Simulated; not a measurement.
Consider the formation energy of KC12 (Fmmm) from the elements. Reaction: K (bcc) + 12 C (graphite) → KC12 (Fmmm). The sign is products less reactants. The value is per atom of the solid.

KC12 (Fmmm), 39 atoms in the cell; this is a hypothetical fulleride, K3C36, with separate C36 cages and K in the holes between them, not potassium-intercalated graphite; it was built by hand and not matched to a measured structure, k-point mesh 5×5×5 on the run's own vectors.
```
CELL_PARAMETERS angstrom
      0.00000     6.52666     5.43552
      6.76853     0.00000     5.43552
      6.76853     6.52666     0.00000
ATOMIC_POSITIONS crystal
  C  0.69791 0.30209 0.90773
  C  0.71831 0.28169 0.06418
  C  0.89963 0.32902 0.99093
  C  0.86312 0.36373 0.74174
  C  0.98995 0.38129 0.79161
  C  0.17152 0.28147 0.71853
  C  0.96859 0.25826 0.63627
  C  0.16284 0.20839 0.61871
  C  0.21958 0.00907 0.67098
  C  0.90773 0.09227 0.69791
  C  0.06418 0.93582 0.71831
  C  0.99093 0.78042 0.89963
  C  0.74174 0.03141 0.86312
  C  0.79161 0.83716 0.98995
  C  0.71853 0.82848 0.17152
  C  0.63627 0.13688 0.96859
  C  0.61871 0.01005 0.16284
  C  0.67098 0.10037 0.21958
  C  0.09227 0.90773 0.30209
  C  0.93582 0.06418 0.28169
  C  0.00907 0.21958 0.10037
  C  0.25826 0.96859 0.13688
  C  0.20839 0.16284 0.01005
  C  0.28147 0.17152 0.82848
  C  0.36373 0.86312 0.03141
  C  0.38129 0.98995 0.83716
  C  0.32902 0.89963 0.78042
  C  0.30209 0.69791 0.09227
  C  0.28169 0.71831 0.93582
  C  0.10037 0.67098 0.00907
  C  0.13688 0.63627 0.25826
  C  0.01005 0.61871 0.20839
  C  0.82848 0.71853 0.28147
  C  0.03141 0.74174 0.36373
  C  0.83716 0.79161 0.38129
  C  0.78042 0.99093 0.32902
  K  0.50000 0.50000 0.50000
  K  0.75000 0.75000 0.75000
  K  0.25000 0.25000 0.25000
```

K (bcc, Im-3m), 1 atom in the cell, k-point mesh 16×16×16 on the run's own vectors. Conventional cell: a = b = c = 5.1737 Å, α = β = γ = 90.00°.

C (graphite, P6₃/mmc), 4 atoms in the cell, k-point mesh 18×18×6 on the run's own vectors. Conventional cell: a = b = 2.465 Å, c = 6.742 Å, α = β = 90.00°, γ = 120.00°.

Computed with an electronic-structure code (plane waves, PAW), the program's default PAW set, cutoff 420 eV, 500 eV for r2SCAN. The structures are at rest with PBE+D3(BJ); other levels are single points on them. Neutral cells; Fermi-Dirac smearing of at most 0.10 eV in the solids, energies taken to zero width. The lattices are those relaxed with PBE+D3(BJ), so at other levels the solids can be strained, which adds to the spread. Larger cells are relaxed from a start prepared with the learned potential CHGNet, on a coarser mesh till forces fall under 0.03 eV/Å, which some starts already meet. A dispersion term (D3(BJ), or D4 for r2SCAN) was computed beside these levels and is taken off wherever the name lacks it. Static lattices, no vibrational contributions. Cells are local rest points, mostly with their start's symmetry.

Give the value at the level r2SCAN.

0.49 eV/atom, for K (bcc) + 12 C (graphite) → KC12 (Fmmm).

What do the other levels give, and how wide is the spread?


```
Functional  value (eV/atom)  less r2SCAN
----------  ---------------  -----------
PBE                    0.46        -0.03
r2SCAN+D4              0.51         0.02
```

The levels shown span 0.05 eV/atom, from PBE (0.46) to r2SCAN+D4 (0.51).

The program is a first-principles code.
